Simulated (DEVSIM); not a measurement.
Structure: TaN/Ta2O5/p-Si capacitor, at 300 K.

```
layer (left to right)  material  thickness (nm)  Na (cm⁻³)
---------------------  --------  --------------  ---------
1                         Ta2O5            30.0          -
2                            Si           10000     3.1e15
```

Metal gate on the left, work function 4.4 eV. Fixed charge at the semiconductor interface -1.7e10 cm⁻² (in units of +e); no interface traps.

The device is made up for the run: typed textbook-type constants, with dimensions and the other settings drawn at random. Values at 300 K.

```tsv
parameter	Ta2O5	Si
gap (eV)	4.4	1.124
affinity (eV)	3.3	4.05
permittivity	24	11.7
Nc (cm⁻³)	-	2.86e19
Nv (cm⁻³)	-	3.1e19
```

Simulated with DEVSIM: 1D Poisson equation in equilibrium, Boltzmann statistics, complete ionisation; no quantum confinement or tunnelling. Metal contacts follow the ideal Schottky-Mott rule: no Fermi-level pinning, no interface dipoles.

The gate work function was swept, all else fixed.

| gate work function (eV) | threshold voltage (band bending 2φF) (V) | flat-band voltage (V) | minimum of the low-frequency capacitance (μF/cm²) |
|---|---|---|---|
| 4.1 | -0.15 | -0.83 | 0.0226 |
| 4.25 | 0.00 | -0.68 | 0.0219 |
| 4.4 | 0.15 | -0.53 | 0.0226 |
| 4.55 | 0.30 | -0.38 | 0.0219 |
| 4.7 | 0.45 | -0.23 | 0.0226 |

From the first row to the last the threshold voltage (band bending 2φF) goes from -0.15 to 0.45. From the first row to the last the flat-band voltage goes from -0.83 to -0.23.
